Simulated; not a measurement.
Band offsets of ZnSe less BeTe at a (001) junction, both in the zinc blende type on the lattice of Ge, with a Be plane between Te and Se at both interfaces (Be–Se bonds), from a 6/6 superlattice relaxed at PBE. Every level ran on that geometry; hybrids on coarser meshes.

Values marked by level come from PBE (plane waves to 420 eV, PAW); HSE06 (plane waves to 420 eV, PAW). Geometries and values that name no level are of the first. Scalar-relativistic, without spin–orbit coupling; with elements this heavy it can move edges by tenths of an eV. Its k-point mesh 6×6×1, Fermi–Dirac width 0.01 eV. HSE06 ran on meshes of its own (5×5×4, 4×4×1); its edges and gaps are taken over the mesh and over extra points off it, mostly where PBE has its edges.

```json
[
 {"level": "PBE", "valence offset (eV)": "-0.53", "conduction offset (eV)": "-1.27", "alignment": "type II"},
 {"level": "HSE06 edges, PBE line-up", "valence offset (eV)": "(withheld)", "conduction offset (eV)": "(withheld)", "alignment": "(withheld)"},
 {"level": "HSE06", "valence offset (eV)": "(withheld)", "conduction offset (eV)": "(withheld)", "alignment": "–"}
]
```

Question: Fill in the missing entries.

Answer: 
- HSE06 edges, PBE line-up, valence offset (eV): -0.71
- HSE06 edges, PBE line-up, conduction offset (eV): -1.02
- HSE06 edges, PBE line-up, alignment: type II
- HSE06, valence offset (eV): -0.74
- HSE06, conduction offset (eV): -1.05

Against the last row, PBE's valence offset differs by +0.21 eV and its conduction offset by -0.22 eV (PBE less that row).
